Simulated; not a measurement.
# MoSe2 (4×4) on SnS2 (√13×√13), twisted by 193.9° (SnS2 octahedral (1T); MoSe2 trigonal-prismatic (1H); layers strained to one cell)

Calculation: PBE+D3(BJ) (plane waves to 420 eV, PAW). Scalar-relativistic, without spin–orbit coupling; the runs are not spin-polarised. Its k-point mesh 3×3×1, Fermi–Dirac width 0.01 eV. A dipole correction is on.

The gap in height between the highest S atom of SnS2 and the lowest Se atom of MoSe2 is 3.19 Å (both facing planes are slightly rippled). The step of the vacuum level across the stack (top less bottom) is -0.10 eV and the in-plane strain of MoSe2 against the same sheet relaxed alone comes out as +0.6 %. The interaction energy of the frozen layers is -20.9 meV/Å² and the interaction energy without the D3 term at this geometry comes out as +4.4 meV/Å². The PBE gap over the mesh and listed points off it is 0.20 eV and the valence and conduction edges under the vacuum level of the lower face is 5.41 and 5.21 eV. The valence and conduction offsets, upper less lower, from the shift of the potential inside the sheets is +1.41 and +1.29 eV, the pair of offsets from the separate layers' vacuum levels is +1.49 and +1.37 eV and the alignment is type II (staggered).

```yaml
crystal:
  lattice:
    - [13.21177, 0.00000, 0.00000]
    - [-6.60589, 11.44173, 0.00000]
    - [0.00000, 0.00000, 27.50000]
  atoms:
    - { symbol: S, position: [0.17956, 0.05206, 0.32666] }
    - { symbol: S, position: [0.25535, 0.35763, 0.32597] }
    - { symbol: S, position: [0.33333, 0.66667, 0.32498] }
    - { symbol: S, position: [0.41134, 0.97638, 0.32606] }
    - { symbol: S, position: [0.48766, 0.28221, 0.32694] }
    - { symbol: S, position: [0.56504, 0.58866, 0.32606] }
    - { symbol: S, position: [0.64237, 0.89771, 0.32597] }
    - { symbol: S, position: [0.71779, 0.20545, 0.32694] }
    - { symbol: S, position: [0.79455, 0.51234, 0.32694] }
    - { symbol: S, position: [0.87250, 0.82044, 0.32666] }
    - { symbol: S, position: [0.94794, 0.12750, 0.32666] }
    - { symbol: S, position: [0.02362, 0.43496, 0.32606] }
    - { symbol: S, position: [0.10229, 0.74465, 0.32597] }
    - { symbol: Sn, position: [0.00000, 0.00000, 0.38104] }
    - { symbol: Sn, position: [0.07613, 0.30757, 0.38011] }
    - { symbol: Sn, position: [0.15370, 0.61582, 0.37888] }
    - { symbol: Sn, position: [0.23144, 0.92387, 0.38011] }
    - { symbol: Sn, position: [0.30748, 0.23068, 0.38070] }
    - { symbol: Sn, position: [0.38418, 0.53788, 0.37888] }
    - { symbol: Sn, position: [0.46212, 0.84630, 0.37888] }
    - { symbol: Sn, position: [0.53897, 0.15416, 0.38100] }
    - { symbol: Sn, position: [0.61519, 0.46103, 0.38100] }
    - { symbol: Sn, position: [0.69243, 0.76856, 0.38011] }
    - { symbol: Sn, position: [0.76932, 0.07681, 0.38070] }
    - { symbol: Sn, position: [0.84584, 0.38481, 0.38100] }
    - { symbol: Sn, position: [0.92319, 0.69252, 0.38070] }
    - { symbol: S, position: [0.12716, 0.17978, 0.43467] }
    - { symbol: S, position: [0.20439, 0.48817, 0.43288] }
    - { symbol: S, position: [0.28378, 0.79561, 0.43288] }
    - { symbol: S, position: [0.35952, 0.10259, 0.43475] }
    - { symbol: S, position: [0.43374, 0.40946, 0.43421] }
    - { symbol: S, position: [0.51183, 0.71622, 0.43288] }
    - { symbol: S, position: [0.59054, 0.02428, 0.43421] }
    - { symbol: S, position: [0.66667, 0.33333, 0.43542] }
    - { symbol: S, position: [0.74307, 0.64048, 0.43475] }
    - { symbol: S, position: [0.82022, 0.94738, 0.43467] }
    - { symbol: S, position: [0.89741, 0.25693, 0.43475] }
    - { symbol: S, position: [0.97572, 0.56626, 0.43421] }
    - { symbol: S, position: [0.05262, 0.87284, 0.43467] }
    - { symbol: Se, position: [0.00000, 0.00000, 0.55131] }
    - { symbol: Se, position: [0.00163, 0.25069, 0.55184] }
    - { symbol: Se, position: [0.00122, 0.49910, 0.55234] }
    - { symbol: Se, position: [0.99963, 0.74845, 0.55183] }
    - { symbol: Se, position: [0.24906, 0.99837, 0.55184] }
    - { symbol: Se, position: [0.25155, 0.25119, 0.55183] }
    - { symbol: Se, position: [0.25175, 0.50104, 0.55333] }
    - { symbol: Se, position: [0.24930, 0.74825, 0.55333] }
    - { symbol: Se, position: [0.49787, 0.99878, 0.55234] }
    - { symbol: Se, position: [0.49980, 0.25014, 0.55132] }
    - { symbol: Se, position: [0.50090, 0.50213, 0.55234] }
    - { symbol: Se, position: [0.49896, 0.75070, 0.55333] }
    - { symbol: Se, position: [0.74881, 0.00037, 0.55183] }
    - { symbol: Se, position: [0.74986, 0.24966, 0.55132] }
    - { symbol: Se, position: [0.75034, 0.50020, 0.55132] }
    - { symbol: Se, position: [0.74931, 0.75094, 0.55184] }
    - { symbol: Mo, position: [0.08251, 0.91592, 0.61221] }
    - { symbol: Mo, position: [0.08408, 0.16659, 0.61221] }
    - { symbol: Mo, position: [0.08404, 0.41621, 0.61317] }
    - { symbol: Mo, position: [0.08247, 0.66554, 0.61315] }
    - { symbol: Mo, position: [0.33217, 0.91596, 0.61317] }
    - { symbol: Mo, position: [0.33331, 0.16625, 0.61215] }
    - { symbol: Mo, position: [0.33446, 0.41694, 0.61315] }
    - { symbol: Mo, position: [0.33333, 0.66667, 0.61417] }
    - { symbol: Mo, position: [0.58306, 0.91753, 0.61315] }
    - { symbol: Mo, position: [0.58299, 0.16671, 0.61209] }
    - { symbol: Mo, position: [0.58372, 0.41701, 0.61209] }
    - { symbol: Mo, position: [0.58379, 0.66783, 0.61317] }
    - { symbol: Mo, position: [0.83341, 0.91749, 0.61221] }
    - { symbol: Mo, position: [0.83375, 0.16707, 0.61215] }
    - { symbol: Mo, position: [0.83329, 0.41628, 0.61209] }
    - { symbol: Mo, position: [0.83293, 0.66669, 0.61215] }
    - { symbol: Se, position: [0.00000, 0.00000, 0.67279] }
    - { symbol: Se, position: [0.00002, 0.24884, 0.67313] }
    - { symbol: Se, position: [0.99886, 0.49853, 0.67347] }
    - { symbol: Se, position: [0.99885, 0.74968, 0.67313] }
    - { symbol: Se, position: [0.24882, 0.99998, 0.67313] }
    - { symbol: Se, position: [0.25032, 0.24917, 0.67313] }
    - { symbol: Se, position: [0.25023, 0.49895, 0.67425] }
    - { symbol: Se, position: [0.24872, 0.74977, 0.67425] }
    - { symbol: Se, position: [0.49967, 0.00114, 0.67347] }
    - { symbol: Se, position: [0.50010, 0.25021, 0.67269] }
    - { symbol: Se, position: [0.50147, 0.50033, 0.67347] }
    - { symbol: Se, position: [0.50105, 0.75128, 0.67425] }
    - { symbol: Se, position: [0.75083, 0.00115, 0.67313] }
    - { symbol: Se, position: [0.74979, 0.24989, 0.67269] }
    - { symbol: Se, position: [0.75011, 0.49990, 0.67269] }
    - { symbol: Se, position: [0.75116, 0.75118, 0.67313] }
```
